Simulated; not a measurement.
Given:

```
TlBr
1.0
    4.17481     0.00000     0.00000
    0.00000     4.17481     0.00000
    0.00000     0.00000     3.98349
Tl Br
1 1
Cartesian
  0.00000   0.00000   0.00000
  2.08741   2.08741   1.99175
```

No spin polarisation.

Level of theory: PBE, no SOC. Settings: 8×8×8 k-points, 0.05 eV Fermi–Dirac smearing.

Problem. Estimate the gap character.

Solution. Indirect, X → Z.

Problem. What is the computed band gap?

Solution. 1.89 eV.

Problem. Estimate the mean in-plane stress (compression positive).

Solution. -1.1 GPa.

Problem. What is the computed electron mass?

Solution. 0.18 mₑ along k, 0.25 mₑ across (at X).

With Tl present, leaving out spin-orbit coupling can change the band edges. The cells carry an imposed strain or load. Effective masses come from finite differences of ±0.01 Å⁻¹. Along k means along the line from Γ to the band edge. Whether these cells are dynamically stable was not tested. The cell was made from TlBr in the CsCl type structure (space group Pm-3m, No. 221) by this change: biaxial strain +3.00 %, plane normal [001], relaxed out of plane.
